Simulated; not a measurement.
V3Ge, response to strain

The parent structure is V₃Ge in the A15 (Cr3Si type) structure (space group Pm-3n, No. 223; a = 4.738 Å; weakly magnetic (sensitive to the mesh)). Axes: x, y, z lie along the cube axes.

Strains are applied to the cell and any free atomic positions relax; under biaxial strain the out-of-plane vector relaxes too.

Calculations: r2SCAN, no spin-orbit coupling, earlier PAW set.

Notes on the quantities. pressure: mean of the normal stresses, compression positive; energy relative to the base: free energy F.

```tsv
variant	pressure	space group	energy relative to the base	magnetic state	shortest interatomic distance
base	0.0 GPa	Pm-3n (No. 223)	0 meV/atom	weakly magnetic (sensitive to the mesh)	2.369 Å
biaxial strain −1.71 %, plane normal [110], relaxed out of plane	3.5 GPa	Cccm (No. 66)	+7.0 meV/atom	weakly magnetic (sensitive to the mesh)	2.329 Å
biaxial strain +0.76 %, plane normal [110], relaxed out of plane	-1.3 GPa	Cccm (No. 66)	+1.2 meV/atom	weakly magnetic (sensitive to the mesh)	2.353 Å
isotropic strain +1.74 %	-9.1 GPa	Pm-3n (No. 223)	+21 meV/atom	weakly magnetic (sensitive to the mesh)	2.410 Å
isotropic strain +3.90 %	-17.8 GPa	Pm-3n (No. 223)	+99 meV/atom	weakly magnetic (sensitive to the mesh)	2.461 Å
uniaxial strain ε_xx = −5.37 %	12.3 GPa	P4_2/mmc (No. 131)	+40 meV/atom	non-magnetic	2.242 Å
uniaxial strain ε_yy = −3.01 %	6.4 GPa	P4_2/mmc (No. 131)	+12 meV/atom	non-magnetic	2.298 Å
tensor shear ε_xz = −0.52 %	0.0 GPa	Cccm (No. 66)	+0.3 meV/atom	weakly magnetic (sensitive to the mesh)	2.368 Å
tensor shear ε_yz = +1.52 %	0.1 GPa	Cccm (No. 66)	+2.2 meV/atom	weakly magnetic (sensitive to the mesh)	2.368 Å
```

The magnetic state is the one reached from the starting moments; the real material's order can differ, and small cells can't hold many antiferromagnetic ones. Without a gap, meshes like the base's 10×10×10 leave anisotropic stresses uncertain by several tenths of a GPa, and small strain energies with them. No phonon test of stability was made. Seeded moments were not kept for uniaxial strain ε_xx = −5.37 % and uniaxial strain ε_yy = −3.01 %.
